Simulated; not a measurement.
A one-dimensional Au body, 14 atoms a period, form 2, off equilibrium:

```xyz
14
Lattice="11.0000 0.0000 0.0000 0.0000 29.0000 0.0000 0.0000 0.0000 4.7285" Properties=species:S:1:pos:R:3 pbc="T T T"
Au     5.5000     5.6275     0.0000
Au     5.5000     6.9925     2.3643
Au     5.5000     8.3575     0.0000
Au     5.5000     9.7225     2.3643
Au     5.5000    11.0875     0.0000
Au     5.5000    12.4525     2.3643
Au     5.5000    13.8175     0.0000
Au     5.5000    15.1825     2.3643
Au     5.5000    16.5475     0.0000
Au     5.5000    17.9125     2.3643
Au     5.5000    19.2775     0.0000
Au     5.5000    20.6425     2.3643
Au     5.5000    22.0075     0.0000
Au     5.5000    23.3725     2.3643
```

All values below come from PBE (plane waves to 420 eV, PAW). Mesh 1×1×14. No spin polarisation. Isolated but for its images some 11 Å away. A hypothetical model. Values not marked SOC lack spin–orbit coupling. Fermi–Dirac width 0.05 eV.

What forces act on the atoms (eV/Å, in the order given)?


```tsv
atom	Fx	Fy	Fz
Au1	0.000	0.207	0.000
Au2	0.000	-0.417	0.000
Au3	0.000	-0.013	0.000
Au4	0.000	0.126	0.000
Au5	0.000	-0.093	0.000
Au6	0.000	0.020	0.000
Au7	0.000	-0.023	0.000
Au8	0.000	0.023	0.000
Au9	0.000	-0.020	0.000
Au10	0.000	0.093	0.000
Au11	0.000	-0.126	0.000
Au12	0.000	0.013	0.000
Au13	0.000	0.417	0.000
Au14	0.000	-0.207	0.000
```
